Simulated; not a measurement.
# Effect of P on a Al site, symmetric start on AlAs

Start from a 16-atom supercell of AlAs in the zinc blende structure (space group F-43m, No. 216; a = 5.678 Å) at its relaxed geometry.

Modification: a neutral P on a Al site, symmetric start, atoms relaxed at fixed cell.

Method: r2SCAN (PAW, no spin-orbit coupling). Settings: 4×4×4 k-points, 0.01 eV Fermi–Dirac smearing.

```json
[
 {"quantity": "pressure", "base": "0.0 GPa", "changed": "0.3 GPa", "shift": "+0.3 GPa"},
 {"quantity": "energy gained by relaxation", "base": "–", "changed": "0.03 eV", "shift": "–"},
 {"quantity": "largest displacement of a host atom from its site in the perfect cell", "base": "–", "changed": "0.04 Å", "shift": "–"},
 {"quantity": "mean distance from the defect site to its nearest host atoms", "base": "2.46 Å", "changed": "2.50 Å", "shift": "+0.04 Å"}
]
```

Other magnetic orders, which the real material may have, were not ruled out. The cell is small, so the values are those of an ordered compound at a high defect concentration; dilute-limit values will differ. A case with no gap was solved on a k-mesh chosen for an insulator, which is coarse for it. The defect started on the symmetric site and kept its symmetry, so it may sit on a saddle. Seeded moments were not kept for P on a Al site. The defect cell is spin-polarised and ends with 0.0 μB.
